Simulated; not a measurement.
```yaml
crystal:
  lattice:
    - [3.59134, 0.00000, 0.00000]
    - [-1.79567, 3.11019, 0.00000]
    - [0.00000, 0.00000, 30.38000]
  atoms:
    - { symbol: S, position: [0.66667, 0.33333, 0.29708] }
    - { symbol: Ga, position: [0.33333, 0.66667, 0.33302] }
    - { symbol: Ga, position: [0.33333, 0.66667, 0.41369] }
    - { symbol: S, position: [0.66667, 0.33333, 0.44951] }
    - { symbol: S, position: [0.00000, 0.00000, 0.55048] }
    - { symbol: Ga, position: [0.66667, 0.33333, 0.58632] }
    - { symbol: Ga, position: [0.66667, 0.33333, 0.66698] }
    - { symbol: S, position: [0.00000, 0.00000, 0.70292] }
```

Values marked by level come from PBE+D3(BJ) (plane waves to 420 eV, PAW); PBE+D3(BJ) with spin-orbit coupling (plane waves to 420 eV, PAW); HSE06 (plane waves to 420 eV, PAW). Geometries and values that name no level are of the first. Values not marked SOC have no spin–orbit coupling; PBE gaps are too small against experiment. Its k-point mesh 9×9×1, Fermi–Dirac width 0.01 eV. HSE06 ran on meshes of its own (9×9×1); its edges and gaps are taken over the mesh and over extra points off it, mostly where PBE has its edges. A dipole correction is on.

Problem. Name the layers and their stacking, and give its binding and gap.

Solution. 2 layers of GaS, started at parallel, shifted by (1/3,2/3) (facing atoms over hollows or bridges).
```
Quantity                                                                                                       Value
---------------------------------------------------------------------  ---------------------------------------------
step of the vacuum level across the stack (top less bottom)                                                 -0.02 eV
interaction energy of the frozen layers                                                                 -18.1 meV/Å²
interaction energy without the D3 term at this geometry                                                  +4.4 meV/Å²
PBE gap over the mesh and listed points off it                         2.08 eV, indirect (lowest direct gap 2.18 eV)
valence and conduction edges under the vacuum level of the lower face                               5.95 and 3.87 eV
HSE06 gap at the same geometry                                                                               2.82 eV
PBE+SOC gap at the same geometry                                                                             2.08 eV
```
